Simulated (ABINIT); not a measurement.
Worked example: self-consistent single point of PbTe (I4mm, 2 atoms in the cell) in ABINIT.

Method: PBE, PAW (JTH v2.0 PBE PAW) (plane waves; ABINIT).

```
PbTe
1.0
    0.00000     3.22031     3.22031
    3.22031     0.00000     3.22031
    3.22031     3.22031     0.00000
Te Pb
1 1
Cartesian
  3.22031   3.22031   3.27031
  0.00000   0.00000   0.00000
```

Reference input (self-consistent single point, DFT, PBE, plane waves, PAW (JTH v2.0 PBE PAW)): pseudos = [Te.GGA_PBE-JTH.xml, Pb.GGA_PBE-JTH.xml]; ecut = 20 Ha; pawecutdg = 40 Ha; occopt = 3; tsmear = 0.05 eV; ngkpt = 3 3 3; nshiftk = 1; shiftk = 0 0 0; potentials = JTH v2.0 PBE PAW; nband = 15; kptopt = 1; nstep = 100. This run's input differs from it in these lines:

```diff
@@ -15,4 +15,4 @@
          0.0000000000    0.0000000000    0.0000000000
-ecut 20
-pawecutdg 40
+ecut 18
+pawecutdg 36
 occopt 3
```

Output, abridged:

```
--- !BeginCycle
solver: {iscf: 17, nstep: 100, nline: 4, wfoptalg: 10, }
tolerances: {toldfe: 1.00E-09, }
...

     iter   Etot(hartree)      deltaE(h)  residm     nres2
 ETOT  1  -68.964817634895    -6.896E+01 2.891E+00 2.325E+00
 ETOT  2  -69.562058962979    -5.972E-01 1.028E-01 1.575E+00
 ETOT  3  -69.555151457100     6.908E-03 4.920E-02 3.410E-01
 ETOT  4  -69.554106362489     1.045E-03 4.874E-03 4.865E-02
 ETOT  5  -69.554189920771    -8.356E-05 1.872E-03 1.006E-02
   [... 4 lines left out ...]
 ETOT 10  -69.554193121272    -7.502E-09 4.713E-04 1.029E-07
 ETOT 11  -69.554193122274    -1.002E-09 6.594E-04 1.168E-08
 ETOT 12  -69.554193122345    -7.121E-11 5.720E-04 3.308E-10
 ETOT 13  -69.554193122349    -3.951E-12 5.414E-04 6.027E-11
 At SCF step   13, etot is converged :
  for the second time, diff in etot=  3.951E-12 < toldfe=  1.000E-09

 Cartesian components of stress tensor (hartree/bohr^3)
  sigma(1 1)= -5.90212894E-05  sigma(3 2)=  0.00000000E+00
  sigma(2 2)= -5.90212894E-05  sigma(3 1)=  0.00000000E+00
  sigma(3 3)= -6.32299382E-05  sigma(2 1)=  0.00000000E+00

 ----iterations are completed or convergence reached----

 reduced coordinates (array xred) for    2 atoms
       0.507763000000      0.507763000000      0.492237000000
       0.000000000000      0.000000000000      0.000000000000
 cartesian forces (eV/Angstrom) at end:
    1     -0.00000000000000     0.00000000000000    -0.00326812212709
    2      0.00000000000000    -0.00000000000000     0.00326812212709
 frms,max,avg= 1.8868512E-03 3.2681221E-03   0.000E+00  0.000E+00  4.681E-06 e/A
   [... lines left out ...]
 Fermi (or HOMO) energy (eV) =  -0.28890   Average Vxc (eV)=  -9.04337
   [... lines left out ...]
'-kT*entropy'       : -3.86123270393699E-10
total_energy        : -6.95541943359507E+01
total_energy_eV     : -1.89266588114859E+03
...

-Cartesian components of stress tensor (GPa)         [Pressure=  1.7777E+00 GPa]
- sigma(1 1)= -1.73646599E+00  sigma(3 2)=  0.00000000E+00
- sigma(2 2)= -1.73646599E+00  sigma(3 1)=  0.00000000E+00
- sigma(3 3)= -1.86028869E+00  sigma(2 1)=  0.00000000E+00

 Calculation completed.
```

The run converged in 13 iterations. 

The starting cell has typed, rounded lattice constants, without a prior relaxation at this level. Its lattice was rescaled by up to half a per cent. One atom was moved a little off its site on purpose.

These are the values that this program gave, and no reference: the one-centre exchange-correlation terms come from a truncated expansion. The stress isn't converged with the cutoff either: at 20 Ha the pressure is 2.32 GPa. The coarse Γ-centred 3 × 3 × 3 mesh also misses the L point, where PbTe has its band edges, so the small restoring force is only rough.
